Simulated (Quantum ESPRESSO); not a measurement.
Output of a Quantum ESPRESSO run (abridged):

```
     G-vector sticks info
     --------------------
     sticks:   dense  smooth     PW     G-vecs:    dense   smooth      PW
     Sum         823     823    241                30699    30699    4711

     bravais-lattice index     =            4
     lattice parameter (alat)  =       5.9140  a.u.
     unit-cell volume          =     290.2822 (a.u.)^3
     number of atoms/cell      =            4
     number of atomic types    =            3
     number of electrons       =        26.00
     number of Kohn-Sham states=           21
     kinetic-energy cutoff     =      85.0000  Ry
     charge density cutoff     =     340.0000  Ry
     scf convergence threshold =      1.0E-11
     mixing beta               =       0.7000
     number of iterations used =            8  plain     mixing
     Exchange-correlation= SLA  PW   NOGX NOGC
                           (   1   4   0   0   0   0   0)

     crystal axes: (cart. coord. in units of alat)
               a(1) = (   1.000000   0.000000   0.000000 )
               a(2) = (  -0.500000   0.866025   0.000000 )
               a(3) = (   0.000000   0.000000   1.620488 )

     reciprocal axes: (cart. coord. in units 2 pi/alat)
               b(1) = (  1.000000  0.577350 -0.000000 )
               b(2) = (  0.000000  1.154701  0.000000 )
               b(3) = (  0.000000 -0.000000  0.617098 )

     ./Al.upf
     Pseudo is Norm-conserving + core correction, Zval =  3.0
     Using radial grid of 1854 points,  6 beta functions with:

     ./Ga.upf
     Pseudo is Norm-conserving + core correction, Zval = 13.0
     Using radial grid of 1858 points,  6 beta functions with:

     ./N.upf
     Pseudo is Norm-conserving + core correction, Zval =  5.0
     Using radial grid of 1058 points,  4 beta functions with:

     atomic species   valence    mass     pseudopotential
     Al                3.00    26.98150     Al( 1.00)
     Ga               13.00    69.72300     Ga( 1.00)
     N                 5.00    14.00700     N ( 1.00)

      6 Sym. Ops. (no inversion) found

   Cartesian axes

     site n.     atom                  positions (alat units)
         1        Al     tau(   1) = (   0.0000000   0.0000000   1.6192893  )
         2        Ga     tau(   2) = (   0.5000000   0.2886751   0.8056583  )
         3        N      tau(   3) = (   0.5000000   0.2886751   0.1811706  )
         4        N      tau(   4) = (   0.0000000   0.0000000   1.0179261  )

     number of k points=    20
                       cart. coord. in units 2pi/alat
        k(    1) = (   0.0000000   0.0000000   0.0000000), wk =   0.0136054
        k(    2) = (   0.0000000   0.0000000   0.2056993), wk =   0.0272109
        k(    3) = (   0.0000000   0.1649572   0.0000000), wk =   0.0816327
   [... 17 lines left out ...]

     Dense  grid:    30699 G-vectors     FFT dimensions: (  36,  36,  60)

     Initial potential from superposition of free atoms

     starting charge      25.9957, renormalised to      26.0000

     Self-consistent Calculation

     iteration #  1     ecut=    85.00 Ry     beta= 0.70
     Davidson diagonalization with overlap
     ethr =  1.00E-02,  avg # of iterations =  4.9

     total energy              =    -198.72740342 Ry
     estimated scf accuracy    <       1.13252050 Ry

     iteration #  2     ecut=    85.00 Ry     beta= 0.70
     Davidson diagonalization with overlap
     ethr =  4.36E-03,  avg # of iterations =  2.0

     total energy              =    -199.04541605 Ry
     estimated scf accuracy    <       1.00324438 Ry

     iteration #  3     ecut=    85.00 Ry     beta= 0.70
     Davidson diagonalization with overlap
     ethr =  3.86E-03,  avg # of iterations =  2.0

     total energy              =    -199.23042854 Ry
     estimated scf accuracy    <       0.00768366 Ry

   [... 7 blocks of this kind left out ...]

     iteration # 11     ecut=    85.00 Ry     beta= 0.70
     Davidson diagonalization with overlap
     ethr =  5.04E-12,  avg # of iterations =  2.3

     total energy              =    -199.23440915 Ry
     estimated scf accuracy    <          1.0E-10 Ry

     iteration # 12     ecut=    85.00 Ry     beta= 0.70
     Davidson diagonalization with overlap
     ethr =  4.01E-13,  avg # of iterations =  3.5

     End of self-consistent calculation

          k = 0.0000 0.0000 0.0000 (  3827 PWs)   bands (ev):

    -6.7314  -5.5006  -4.4813  -4.4813  -4.1996  -4.1996  -3.2345   2.1586
     7.7758   7.7758   8.7729   8.8907   8.8907  11.9253  14.4866  18.5725
    19.3945  19.3945  20.7404  21.1314  21.1314

          k = 0.0000 0.0000 0.2057 (  3838 PWs)   bands (ev):

    -6.4191  -5.6144  -4.4814  -4.4814  -4.2006  -4.2006  -3.8860   3.6833
     6.8298   7.9190   7.9190   8.7369   8.7369  13.3699  14.6599  18.0170
    18.9775  19.3866  19.3866  20.4063  20.4063

   [... 18 blocks of this kind left out ...]

     highest occupied, lowest unoccupied level (ev):     8.8907   11.9253

!    total energy              =    -199.23440915 Ry
     estimated scf accuracy    <          9.0E-12 Ry

     The total energy is the sum of the following terms:
     one-electron contribution =     -81.12689650 Ry
     hartree contribution      =      62.43838172 Ry
     xc contribution           =     -55.86986280 Ry
     ewald contribution        =    -124.67603156 Ry

     convergence has been achieved in  12 iterations

     Forces acting on atoms (cartesian axes, Ry/au):

     atom    1 type  1   force =     0.00000000   -0.00000000    0.00096609
     atom    2 type  2   force =     0.00000000    0.00000000    0.00038096
     atom    3 type  3   force =     0.00000000    0.00000000    0.00433149
     atom    4 type  3   force =     0.00000000    0.00000000   -0.00567855

     Total force =     0.007217     Total SCF correction =     0.000005

          total   stress  (Ry/bohr**3)                   (kbar)     P=      -28.34
  -0.00019910   0.00000000   0.00000000          -29.29        0.00        0.00
   0.00000000  -0.00019910   0.00000000            0.00      -29.29        0.00
   0.00000000   0.00000000  -0.00017971            0.00        0.00      -26.44

   JOB DONE.
```

**Question.** What input produced this log?

**Answer.** Other spellings and defaults could give the same log, and not every line can be read from it. The input that was run (DFT, LDA (PW92), plane waves, PseudoDojo standard norm-conserving (LDA) pseudopotentials):

```fortran
&CONTROL
    calculation = 'scf',
    prefix = 'run',
    outdir = './out',
    pseudo_dir = './',
    tprnfor = .true.,
    tstress = .true.,
/
&SYSTEM
    ibrav = 4,
    celldm(1) = 5.91399966,
    celldm(3) = 1.6204884943,
    nat = 4,
    ntyp = 3,
    ecutwfc = 85,
    occupations = 'fixed',
    nbnd = 21,
/
&ELECTRONS
    conv_thr = 1.0e-11,
/
ATOMIC_SPECIES
Al    26.9815  Al.upf
Ga    69.7230  Ga.upf
N     14.0070  N.upf
ATOMIC_POSITIONS {crystal}
Al    0.00000000    0.00000000    0.99926000
Ga    0.66666667    0.33333333    0.49717000
N     0.66666667    0.33333333    0.11180000
N     0.00000000    0.00000000    0.62816000
K_POINTS {automatic}
7 7 3  0 0 0
```

The starting cell comes from a database of computed structures (which also holds hypothetical and non-ambient phases and stackings), without a prior relaxation at this level. Its lattice was rescaled by up to half a per cent.
